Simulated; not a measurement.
## Response to strain in ZrS2

Base system: ZrS2 in the CdI2 type structure (space group P-3m1, No. 164; a = 3.5781 Å, c = 5.5401 Å; layered, stacked along the Cartesian z axis).

Strains are applied to the cell and any free atomic positions relax.

Computed with an electronic-structure code, PBEsol-D3(BJ), PAW, cutoff 420 eV, spin-orbit coupling left out.

Task: Only one of these has no band gap. Which?
A) isotropic strain −2.00 %
B) isotropic strain +1.00 %
C) isotropic strain −0.50 %
D) isotropic strain +0.50 %
E) isotropic strain +1.50 %

Result: A, isotropic strain −2.00 %. Computed: isotropic strain +1.50 %: 0.52 eV; isotropic strain +0.50 %: 0.37 eV; isotropic strain +1.00 %: 0.45 eV; isotropic strain −2.00 %: zero; isotropic strain −0.50 %: 0.21 eV

The mesh was chosen for an insulator and is coarse for the gapless case. Stability against distortions was not tested. All final runs are without spin polarisation. A zero or small gap of ZrS2 can be the functional's error rather than a property of the material.
